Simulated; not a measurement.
Phonon-limited resistivity of NbO (Pm-3m) against temperature in μΩ·cm, PBEsol, DFPT electron-phonon coupling, linearised Boltzmann equation, harmonic crystal at a fixed cell.

```json
[
 {"T": "50 K", "ρ": "0.22"},
 {"T": "77 K", "ρ": "1.14"},
 {"T": "100 K", "ρ": "2.3"},
 {"T": "150 K", "ρ": "…"},
 {"T": "200 K", "ρ": "…"},
 {"T": "250 K", "ρ": "11.6"},
 {"T": "273 K", "ρ": "13.0"},
 {"T": "300 K", "ρ": "14.7"}
]
```

Task: What belongs in the gaps?

Result: 
- 150 K, ρ: 5.4
- 200 K, ρ: 8.5

A metal at this level (no band gap). Only scattering by harmonic phonons is included (no impurities, grain boundaries, electron-electron scattering or thermal expansion). Spin-orbit coupling is left out. The run warned that the eigensolver left some states short of its tolerance. Halving the electron mesh (20x20x20) moves the resistivity by up to 6 %. Smearing 0.20 eV; phonons on a 3x3x3 q mesh, which this run doesn't test and which matters most at low temperature.

Formula and space group known from diffraction (Crystallography Open Database), not checked to be the room-temperature form: NbO (Pm-3m).
